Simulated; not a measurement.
C under load (space group R-3m): band-edge transport data

Here is the system:

```
CELL_PARAMETERS angstrom
      0.01097     1.77311     1.77311
      1.77311     0.01097     1.77311
      1.77311     1.77311     0.01097
ATOMIC_POSITIONS crystal
  C  0.00010 0.00010 0.00010
  C  0.24990 0.24990 0.24990
```

Level of theory: PBE, rigid bands (plane waves, PAW, scalar-relativistic). Condition of this run: biaxial stress in (111) of 11 GPa (compression positive) (the target of the relaxation). Cell: cell and atoms relaxed with PBEsol, then loaded as said.

```
Item                                                                                                                                                           Result
---------------------------------------------------------------------------------------------------------------------------------------  ----------------------------
band gap                                                                                                                                                      4.18 eV
electron conductivity mass (300 K, dilute)                                                                                                                    0.41 mₑ
hole conductivity mass (300 K, dilute)                                                                                                                        0.49 mₑ
effective density of states N_c (300 K)                                                                                                                   5.8e19 cm⁻³
effective density of states N_v (300 K)                                                                                                                   2.8e19 cm⁻³
density-of-states mass, electrons                                                                                                                             1.74 mₑ
density-of-states mass, holes                                                                                                                                 1.07 mₑ
Seebeck coefficient, n-type 1e19 cm⁻³, 300 K                                                                                                                -366 μV/K
best n-type power factor at 300 K for τ = 10 fs (best axis; densities from 1e16 to 1e21 cm⁻³ tried, whether or not they can be reached)    23 μW/(cm·K²) at 3e20 cm⁻³
Seebeck coefficient, p-type 1e19 cm⁻³, 300 K                                                                                                                 325 μV/K
best p-type power factor at 300 K for τ = 10 fs (best axis; densities from 1e16 to 1e21 cm⁻³ tried, whether or not they can be reached)  12.7 μW/(cm·K²) at 1e20 cm⁻³
```

Rigid bands; masses and Seebeck coefficients take one relaxation time τ for all states and one kind of carrier; polarons and phonon drag are left out. Spin-orbit coupling is left out. Geometry: cell and atoms relaxed with PBEsol.
